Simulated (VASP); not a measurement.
**NaCl: band gap against strain**

NaCl (rock salt, Fm-3m, 22.893 Å³/atom and stress up to 0.13 GPa in the relaxed cell, cube axes along x, y and z) under an equal strain ε along x and y, with z held. PBE in VASP (plane waves, PAW), 480 eV, 10×10×10 Γ-centred mesh, Gaussian smearing 0.05 eV; ions are relaxed, or left where forces stay under 0.02 eV/Å, within the symmetry of each cell. Gaps are the smallest on the run's k-mesh, which can miss an edge that lies off it, without spin-orbit coupling; in all rows the valence edge lies at Γ and the conduction edge at Γ.

Here s stands for strain and Eg for gap.

| strain (%) | gap (eV) |
|---|---|
| -3.00 | ? |
| -1.50 | 5.137 |
| -1.00 | 5.100 |
| -0.50 | 5.064 |
| 0.00 | 5.028 |

Q: Fit Eg against s with a straight line, and predict the withheld value at s = -3.00.

A: Means: s -0.75000, Eg 5.0822. About the means, the sum of products is -0.090750 and the sum of squares of s is 1.2500; the slope is their ratio. Least squares gives Eg = 5.0278 - 0.07260·s. Residuals (row less fit): 0.0003, -0.0004, -0.0001, 0.0002; standard error 0.0004 (degrees of freedom: 2). Over these rows the gap moves by -7.26 ± 0.03 eV per unit strain. At the withheld row, Eg = 5.0278 - 0.07260 × (-3.0) = 5.2456 eV. The calculation gives 5.255 eV, 0.0094 eV above the prediction (4.1 % of the range of Eg in the table). The row lies outside the fitted rows, so this is an extrapolation. The scatter of the fitted rows lies at the last printed digit.

A polynomial of degree 2 through the 6 other runs of the series gives 5.255 there, so most of the miss is curvature that the fit leaves out. Rows are the converged runs of the series near zero and its far end, less any whose ions stayed unrelaxed beside relaxed ones; series whose fitted rows scatter by over a few per cent of the range, as at a crossing or softening among them, aren't shown in this form. Most that stay on the fit to the last digits aren't either.
